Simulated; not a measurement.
Start from CdS in the wurtzite structure (space group P6_3mc, No. 186; a = 4.164 Å, c = 6.766 Å).

All numbers come from an electronic-structure code, r2SCAN, PAW, cutoff 500 eV, spin-orbit coupling left out.

Before the change:

c/a ratio: 1.625
Volume per atom: 25.40 Å³

It is then changed as follows: full substitution S → P; the structure is relaxed again.

Tabulated Pauling electronegativity and covalent radius: S 2.58, 1.05 Å; P 2.19, 1.07 Å.

Problem. What does the calculation give for the c/a ratio and volume per atom after the change?

Solution. The c/a ratio goes up by 0.347 to 1.972; the volume per atom decreases by 1.09 Å³, from 25.40 Å³ to 24.31 Å³.

Stability against distortions was not tested. As relaxed here, CdP is a hypothetical phase, not in the database extracts checked. All final runs are without spin polarisation. CdP changed shape or symmetry markedly on relaxing and may have left the parent's structure type.
